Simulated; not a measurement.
Where PBE holds and where it fails for antifluorite Li2Se

Programs: an electronic-structure code.

**Question.** For which of these properties of antifluorite Li2Se does PBE miss the measurement, in which direction and by how much: lattice constant a, formation enthalpy?

**Answer.** PBE is well off the measurement for the formation enthalpy (+0.179 eV/atom, at least halved by HSE06).  In between, or not called against an uncorrected reference: lattice constant a (+0.07 %).

| property | PBE | LDA | HSE06 | reference | PBE less reference |
|---|---|---|---|---|---|
| lattice constant a (Å) | 6.006 | 5.849 | 5.969 | 6.002* | +0.07 % |
| bulk modulus (GPa) | 33.7 | 38.5 | 35.7 | – | – |
| cohesive energy (eV/atom) | 3.22 | 3.69 | 3.22 | – | – |
| band gap (eV), at the measured cell, all with SOC | 2.85 | 2.68 | 3.68 | – | – |
| elastic constant C11 (GPa) | 66.6 | 73.8 | 70.7 | – | – |
| elastic constant C44 (GPa) | 27.7 | 31.2 | 29.6 | – | – |
| Voigt–Reuss–Hill shear modulus (GPa) | 26.4 | 29.3 | 28.2 | – | – |
| formation enthalpy (eV/atom) | -1.271 | -1.309 | -1.389 | -1.45* | +0.179 eV/atom |
| direct gap at Γ (eV), at the measured cell, all with SOC | 3.26 | 3.07 | 4.21 | – | – |

Where no measured value is used, PBE differs from HSE06 by -5.6 % in the bulk modulus; from HSE06 by 0.00 eV/atom in the cohesive energy; from HSE06 by -0.83 eV in the band gap; from HSE06 by -5.8 % in the elastic constant C11; from HSE06 by -6.4 % in the elastic constant C44; from HSE06 by -6.4 % in the Voigt–Reuss–Hill shear modulus; from HSE06 by -0.95 eV in the direct gap at Γ.

A star marks values at room or unstated temperature without corrections; heat and zero-point motion as a rule enlarge cells and lower moduli and gaps.

Called well off clearly beyond 0.120 eV/atom for the formation enthalpy (bounds picked here from the quality of each reference).

The references are measured values: lattice constant a unstated, formation enthalpy room temperature.

Unless a row names a cell, each level is at its own relaxed cell.

Density-functional gaps are differences of (generalised) Kohn–Sham levels.

Caveats: hybrids on metals are sensitive to the k mesh and can open a false gap (HSE06). The program's density-functional and Hartree–Fock values are scalar-relativistic unless marked +SOC, with PAW data made under PBE.

References as tabulated in Syrotyuk et al. (2015), arXiv:1510.06546; Zhang et al. (2018), doi:10.1038/s41524-018-0065-z.
